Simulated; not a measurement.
## SnO₂ (P4₂/mnm, No. 136, 6 atoms in the cell; start mp-550172): smallest direct gap on the k points sampled by level of theory

No measured value is used here.

```tsv
level (code)	value (eV)
PBEsol+SOC	0.93
r²SCAN+SOC	1.69
HSE06+SOC	2.76
PBE0	3.46
r²SCAN0	3.94
G0W0@PBEsol	2.71
```

Computed values are for a static lattice. Spin–orbit coupling is included only where a level's name says +SOC; with heavier elements it mostly lowers gaps and can invert bands.  G0W0@PBEsol: filled d or f shells below the valence bands can shift G0W0 gaps through exchange with them, which wasn't tested here. Values are at the PBEsol cell. Cutoffs and k meshes differ between the levels. The program's density-functional and Hartree–Fock values are scalar-relativistic unless marked +SOC, with PAW data made under PBE.

A start named mp-… is a Materials Project structure, which need not be a measured phase.

The program is an electronic-structure code.
